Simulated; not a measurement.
## Worked sum: formation energy of the neutral 4 V_S in SnS2 (CdI2 type, P-3m1)

Consider the formation energy of the neutral 4 V_S in SnS2 (CdI2 type, P-3m1). Reaction: 8 SnS2 (CdI2 type) → cell A + 4 S (Fddd).

A: a supercell of 24 sites of SnS2 (CdI2 type, P-3m1) with four empty S sites amid 3 Sn; the closest two of these centres are 3.7 Å apart, the farthest 7.3 Å; spin state with PBE: run without spin.

The program with PAW potentials; structures come from PBE+D3(BJ) relaxations, nuclei static, no net charge. The program runs with its default PAW set. Other levels take these structures. The lattices are those relaxed with PBE+D3(BJ), so at other levels the solids can be strained. Larger cells are relaxed from a start prepared with the learned potential CHGNet, on a coarser mesh till forces fall under 0.03 eV/Å, which some starts already meet. Spin-orbit coupling is left out. The cell is small for its defects, so this is an ordered compound on the host's lattice rather than an isolated defect. The value holds for the reservoirs listed; other chemical potentials shift it. Cell A has symmetry Pm within 0.02 Å and got no random move, so less symmetric positions, which may lie lower, weren't tried.

Total energies of the cells in eV, at zero smearing width. They compare only within one column; the weights balance every element.

```json
[
 {"cell": "A: SnS2:4 V_S", "atoms": "20", "weight": "+1", "r2SCAN+D4": "-59187.91090"},
 {"cell": "S (Fddd)", "atoms": "32", "weight": "+1/8", "r2SCAN+D4": "-28989.14945"},
 {"cell": "SnS2 (CdI2 type)", "atoms": "24", "weight": "−1", "r2SCAN+D4": "-62816.84918"}
]
```

r2SCAN+D4: (-59187.91090) + 1/8 × (-28989.14945) − (-62816.84918) = 5.295 eV.

What follows from the r2SCAN+D4 value: The value above is the S-rich limit, with S (Fddd) as reservoir. The host forms with -0.54 eV/atom at this level, so before it gives way to its other element Δμ(S) can go down to -0.54 × 3/2 = -0.81 eV (other compounds may narrow the range). The defect releases 4 S, so the S-poor limit is 5.29 + 4 × (-0.81) = 2.05 eV.
